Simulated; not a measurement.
Input and output of a self-consistent single point for the (110) slab of CsI (cut from a parent of space group no. 221; 6 atoms in the cell) (unnamed code).

Method: PBEsol, default PAW files made with PBE (plane waves; the unnamed code).

The change in words: vacuum of 8 angstrom (first run: 14 Å). Reference geometry:
```
CELL_PARAMETERS angstrom
      4.55629     0.00000     0.00000
      0.00000     6.44357     0.00000
      0.00000     0.00000    20.44348
ATOMIC_POSITIONS crystal
  Cs 0.00000 0.50000 0.34241
  I  0.50000 0.00000 0.34241
  Cs 0.00000 0.00000 0.50000
  I  0.50000 0.50000 0.50000
  Cs 0.00000 0.50000 0.65759
  I  0.50000 0.00000 0.65759
```

Reference input (self-consistent single point, DFT, PBEsol, plane waves, default PAW files made with PBE): basis.ecutwfc = 420 eV; kpoints.mp_grid.grid = 4 3 1; hamiltonian.xc = pbesol; hamiltonian.pseudopotentials = {kind: paw} (the program's default PAW files); scf.occupations.method = fermi_dirac; scf.occupations.width = 0.01 eV. This run's input differs from it in these lines:

Unnamed-code input:
```diff
@@ -5,10 +5,10 @@
     - [0.000000, 6.443567, 0.000000]
-    - [0.000000, 0.000000, 20.443484]
+    - [0.000000, 0.000000, 14.443500]
   atoms:
-    - { symbol: Cs, position: [0.000000, 0.500000, 0.342407] }
-    - { symbol: I, position: [0.500000, 0.000000, 0.342407] }
-    - { symbol: Cs, position: [0.000000, 0.000000, 0.499998] }
-    - { symbol: I, position: [0.500000, 0.500000, 0.499998] }
-    - { symbol: Cs, position: [0.000000, 0.500000, 0.657593] }
-    - { symbol: I, position: [0.500000, 0.000000, 0.657593] }
+    - { symbol: Cs, position: [0.000000, 0.500000, 0.276941] }
+    - { symbol: I, position: [0.500000, 0.000000, 0.276941] }
+    - { symbol: Cs, position: [0.000000, 0.000000, 0.499997] }
+    - { symbol: I, position: [0.500000, 0.500000, 0.499997] }
+    - { symbol: Cs, position: [0.000000, 0.500000, 0.723059] }
+    - { symbol: I, position: [0.500000, 0.000000, 0.723059] }
 basis:
```

Output (repeated stretches shortened):

```
SCF iter   1: F=—  HF=-39062.999827 eV  |F-HF|=—  |Δ(HF+E_count)|=         —  Δρ=1.41e-3  dr2=2.31e-2  ethr=1.77e-3  ⟨swp⟩=16.5  Hψ=1573  notcnv=0
all-band conjugate gradients solve this SCF's bands
preconditioner: auto → Resta (q_TF=auto, 2.057 Å⁻¹)
SCF iter   2: F=—  HF=-39062.998354 eV  |F-HF|=—  |Δ(HF+E_count)|=   1.47e-3  Δρ=7.45e-4  dr2=3.31e-3  ethr=2.97e-5  ⟨swp⟩=4.2  Hψ=569  notcnv=0  defer=21
SCF iter   3: F=—  HF=-39062.999488 eV  |F-HF|=—  |Δ(HF+E_count)|=   1.13e-3  Δρ=2.62e-4  dr2=3.57e-4  ethr=4.24e-6  ⟨swp⟩=3.3  Hψ=450  notcnv=0  defer=21
SCF iter   4: F=—  HF=-39062.999763 eV  |F-HF|=—  |Δ(HF+E_count)|=   2.76e-4  Δρ=7.00e-5  dr2=2.62e-5  ethr=4.58e-7  ⟨swp⟩=2.2  Hψ=483  notcnv=0  defer=21
SCF iter   5: F=—  HF=-39062.999727 eV  |F-HF|=—  |Δ(HF+E_count)|=   3.64e-5  Δρ=1.57e-5  dr2=8.81e-7  ethr=3.36e-8  ⟨swp⟩=2.0  Hψ=486  notcnv=0  defer=21
SCF iter   6: F=-39062.999729 eV  HF=-39062.999729 eV  |F-HF|=9.00e-8  |Δ(HF+E_count)|=   1.58e-6  Δρ=3.49e-6  dr2=4.88e-8  ethr=1.28e-10  ⟨swp⟩=14.8  Hψ=1617  notcnv=0
SCF 1 converged in 6 iterations: F = -39062.999729 eV  dr2 = 4.88e-8
Free energy (F): -39062.999729 eV
Internal energy: -39062.999729 eV  (E = F + TS)
E sigma→0 (E₀):  -39062.999729 eV
Fermi energy:    2.796836 eV
--- Forces (eV/Å), atoms counted from 1 ---
  atom   1  Cs     0.00000000     0.00000000     0.11682468
  atom   2  I      0.00000000     0.00000000     0.01526996
  atom   3  Cs     0.00000000     0.00000000     0.00000000
  atom   4  I      0.00000000    -0.00000000     0.00000000
  atom   5  Cs     0.00000000    -0.00000000    -0.11682468
  atom   6  I      0.00000000    -0.00000000    -0.01526996
--- Stress (GPa, compression-positive) ---
       -0.083798       0.000000      -0.000000
        0.000000      -1.068817      -0.000000
       -0.000000      -0.000000      -0.291985
  P = ⅓ Tr σ = -0.4815 GPa (-4.815 kbar)
  The stress holds the Pulay correction. Without it, at fixed plane waves, as pw.x and ABINIT print it: P = -0.4875 GPa
```

The run converged in 6 iterations. Against the reference run the free energy stays essentially unchanged (within 1 meV/atom), the largest force goes from 0.112 to 0.117 eV/Å and the gap on the mesh goes from 3.300 to 3.170 eV.

The starting cell has typed, rounded lattice constants, without a prior relaxation at this level. The slab is cut from that crystal, and its faces are unrelaxed. Its lattice was rescaled by up to half a per cent. Spin-orbit coupling is off. Spin polarisation is off, though cut faces can carry moments; a gap of a slab can lie between surface states.
